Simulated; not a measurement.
The parent structure is KCl in the rock salt structure (space group Fm-3m, No. 225; a = 6.381 Å). Axes: x, y, z lie along the cube axes.

Computed with Kohn–Sham DFT with the PBE functional, run with PAW and 420 eV plane waves, no SOC.

Before the change:

- Band gap: 5.05 eV

Modification: a free-standing slab of 5 layers (10 atoms, 2 a layer) is cut normal to the z axis, with 15 Å of vacuum and the in-plane cell held at bulk.

Q: What happens to the gap character?

A: The gap character is direct at Γ.

Q: What happens to the band gap?

A: The band gap decreases by 0.12 eV (5.05 eV → 4.93 eV).

Stability against distortions was not tested. Labels are those of the standard path for the cell's own space group.
